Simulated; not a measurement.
Base system: SnTe in the rock salt structure (space group Fm-3m, No. 225; a = 6.289 Å).

It is then changed as follows: a negative pressure of −1 GPa.

Levels (PAW): PBEsol (420 eV, no spin-orbit coupling); r2SCAN (500 eV, scalar-relativistic without spin-orbit coupling); HSE06 (420 eV, no spin-orbit coupling); PBEsol+SOC (420 eV, with spin-orbit coupling); HSE06+SOC (420 eV, with spin-orbit coupling).

One geometry, relaxed with PBEsol, under each level:

Notes on the quantities. band gap:  the separation at L, an upper bound on the true gap. Where the bands are inverted, the band edges can lie off L and the true gap is then smaller.

```json
[
 {"level": "PBEsol", "band gap": "0.09 eV", "lowest conduction level above the VBM at special points": "L 0.09 eV; W 0.87 eV; X 2.21 eV; K 3.03 eV", "pressure": "-10.1 kbar"},
 {"level": "r2SCAN", "band gap": "0.08 eV", "lowest conduction level above the VBM at special points": "L 0.08 eV; W 0.80 eV; X 2.34 eV; K 2.97 eV", "pressure": "7.2 kbar"},
 {"level": "HSE06", "band gap": "?", "lowest conduction level above the VBM at special points": "?", "pressure": "–"},
 {"level": "PBEsol+SOC", "band gap": "?", "lowest conduction level above the VBM at special points": "?", "pressure": "-10.0 kbar"},
 {"level": "HSE06+SOC", "band gap": "0.06 eV", "lowest conduction level above the VBM at special points": "L 0.06 eV; W 1.02 eV; X 2.42 eV; Γ 3.16 eV", "pressure": "–"}
]
```

**Question.** Give the withheld HSE06 and PBEsol+SOC results.

**Answer.** 
- HSE06, band gap: 0.19 eV
- HSE06, lowest conduction level above the VBM at special points: L 0.19 eV; W 1.05 eV; X 2.42 eV; Γ 3.77 eV
- PBEsol+SOC, band gap: 0.24 eV (at L; an upper bound, since edges off L were not searched for)
- PBEsol+SOC, lowest conduction level above the VBM at special points: L 0.24 eV; W 0.96 eV; X 2.32 eV; K 2.90 eV

The other levels were not relaxed again; they use the same geometry. The hybrid gap comes from the SCF mesh plus the semilocal run's edge points and a few special points and is an upper bound. The spin-orbit shifts are approximate. Spin-orbit coupling is missing from the scalar runs, and it is large for Te. Relaxations keep the symmetry of their start, so a distortion to a lower symmetry or another phase is not found. Whether a small gap is open or closed can change with the level of theory.
